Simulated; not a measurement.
# How far PBE and r2SCAN part for FeO, non-magnetic

The parent structure is FeO in the rock salt structure (space group Fm-3m, No. 225; a = 4.3089 Å; ferromagnetic).

(Cell as relaxed with PBE.)

Levels (PAW): PBE (420 eV, no SOC); r2SCAN (500 eV, no spin-orbit coupling).

Each level relaxes its own structure.

```json
[
 {"base": "volume per atom", "PBE": "10.00 Å³", "r2SCAN": "9.69 Å³"},
 {"base": "lattice parameter a", "PBE": "4.309 Å", "r2SCAN": "4.264 Å"},
 {"base": "band gap", "PBE": "zero", "r2SCAN": "zero"},
 {"base": "largest site moment", "PBE": "3.45 μB", "r2SCAN": "3.52 μB"}
]
```

Perturbation: spin polarisation is switched off and the cell is relaxed again.

```tsv
quantity	PBE	r2SCAN
shortest interatomic distance	2.046 Å	(withheld)
energy relative to the base (σ→0) (to 0.01 eV only: unlike meshes or grids)	+0.58 eV/atom	(withheld)
```

Task: Predict the r2SCAN column.

Result: 
- shortest interatomic distance, r2SCAN: 2.041 Å
- energy relative to the base (σ→0) (to 0.01 eV only: unlike meshes or grids), r2SCAN: +0.71 eV/atom

PBE's shortest interatomic distance lies 0.005 Å above r2SCAN's (0.2 %); PBE's energy relative to the base lies 0.13 eV/atom below r2SCAN's. Neither level is exact; r2SCAN is the comparison here, not a measurement.

The magnetic state is the one reached from the starting moments; the real material's order can differ, and small cells can't hold many antiferromagnetic ones. No phonon test of stability was made. No Hubbard U is applied, and correlation can decide whether such a compound is a metal. Spin-polarised in the final run: PBE base and r2SCAN base; the other runs are not. In its common phase, real FeO is an antiferromagnetic insulator at low temperature. A zero or small gap of FeO can be the functional's error rather than a property of the material.
